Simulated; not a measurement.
Defect: interstitial H in TiO2 (Pbca), charge state +1. Level of theory: PBE, PAW (plane waves to 420 eV).

Settings: 96 host sites, the relaxed PBE lattice, the Γ point alone, smearing 0.01 eV, spin-restricted, no image-charge correction. Energies are static. The charge state is imposed; whether it is stable for some Fermi level was not computed. Sites that were not tried may lie lower. The start lies 0.068 eV above the lowest site run (PBE).

Barriers: single points on a 2×2×2 k-point mesh shifted by half a step at the bands' geometries.

The step: a direct jump of one H atom. Atoms about the jump, Cartesian Å from the middle of the jump, before and after:

```tsv
atom	x0	y0	z0	x1	y1	z1
H1	-0.60	0.93	0.04	0.60	-0.93	-0.04
O2	1.35	-0.44	0.71	1.20	-0.47	0.59
O3	-0.21	1.66	-0.51	-0.07	1.83	-0.71
Ti4	1.75	0.79	-0.62	1.68	1.06	-0.71
O5	-1.21	-0.39	1.81	-1.24	-0.46	1.88
O6	-0.12	2.20	2.11	-0.10	2.17	2.06
O7	0.64	-0.22	-2.04	0.65	-0.24	-2.03
O8	-1.93	-0.24	-0.91	-1.91	-0.23	-0.88
Ti9	0.41	-1.51	2.16	0.38	-1.58	2.26
O10	2.48	2.16	0.50	2.49	2.15	0.53
Ti11	-1.07	3.26	0.52	-0.99	3.10	0.41
Ti12	-1.02	0.84	-2.41	-0.99	0.86	-2.36
O13	-0.49	-2.46	0.50	-0.47	-2.45	0.49
Ti14	-1.00	0.88	3.17	-0.99	0.87	3.15
Ti15	-2.19	-1.55	0.40	-2.19	-1.53	0.41
```

Task: Give the saddle-point geometry and the barrier.

Result: 
```
atom      x      y      z
----  -----  -----  -----
H1     0.21   0.53   0.31
O2     1.11  -0.30   0.67
O3    -0.12   1.53  -0.43
Ti4    1.83   0.93  -0.77
O5    -1.28  -0.42   1.87
O6    -0.11   2.19   2.14
O7     0.69  -0.22  -2.08
O8    -1.95  -0.28  -0.91
Ti9    0.39  -1.47   2.14
O10    2.52   2.17   0.50
Ti11  -1.01   3.09   0.46
Ti12  -0.98   0.80  -2.33
O13   -0.52  -2.50   0.51
Ti14  -1.01   0.87   3.19
Ti15  -2.20  -1.56   0.41
```
It lies 1.03 eV above the start and 1.01 eV above the end. The check of the saddle point's order was inconclusive.
